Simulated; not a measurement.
## Pulling apart fcc Rh on a (110) plane

A periodic column of 9 atoms of fcc Rh on a (110) plane, 12.2 Å high with a cross-section of 10.37 Å², is opened rigidly by δ between two planes (Rh and Rh) that lie 1.35 Å apart in the crystal; no atom relaxes. E is the energy per area over the closed crystal. It reaches 4.99 J/m² at δ = 3.5 Å and 5.058 J/m² at 7 Å, which is taken as W, the work of separation into unrelaxed faces. Rose's binding relation, made for metals, has E = W·[1 - (1 + t)·exp(-t)] with t = δ/λ, so each row gives a t, and t should be a line through zero in δ. At large t a small error in W moves t much: 1 % in W is about 0.05 at t = 3. Computed with PBE (plane waves to 420 eV, PAW). All rows share a 15×11×4 k mesh and Fermi-Dirac smearing of 0.1 eV (energies taken to zero smearing), without spin polarisation or spin-orbit coupling.

| δ (Å) | t | E (J/m²) |
|---|---|---|
| 0.30 | 0.53 | 0.497 |
| 0.45 | 0.78 | 0.934 |
| 0.60 | 1.03 | 1.398 |
| 0.80 | 1.37 | 2.006 |
| 1.00 | 1.70 | 2.564 |
| 1.70 | ? | ? |

Using a straight line, estimate the missing t at δ = 1.70 from the other rows, showing the fit.

With u = δ - 0.63, the rows have u = -0.33000, -0.18000, -0.03000, 0.17000, 0.37000. Means: u 0, t 1.082. About the means, the sum of products is 0.51570 and the sum of squares of u is 0.30800; the slope is their ratio. Least squares gives t = 1.082 + 1.674·u. Residuals (row less fit): 0.000, -0.001, -0.002, 0.003, -0.001; standard error 0.002 (degrees of freedom: 3). The slope gives λ = 0.60 Å, and the line's value at δ = 0 is 0.03, where the relation has zero. The relation's largest opening stress is W/(e·λ) = 5.058/(2.718 × 0.60) × 10 = 31 GPa; the steepest step between computed openings has 31 GPa. At the withheld row, u = 1.07000, so t = 1.082 + 1.674 × 1.07000 = 2.873. The calculation gives 2.91, 0.037 above the prediction (1.6 % of the range of t in the table). The row lies outside the fitted rows, so this is an extrapolation.

 Openings of 0.15, 1.3, 2.2 and 2.8 Å were run too and aren't shown. Only series are tabulated where E rises all the way to W of 0.6 J/m² or more and the shown t lie near a line through zero, so the table doesn't show how often the relation holds.

In energy, the predicted t means E = 5.058 × [1 - (1 + 2.87)·exp(-2.87)] = 3.95 J/m², against 3.98 J/m² from the run.

Each row is one calculation, so residuals can be the form's limits or numerical noise.
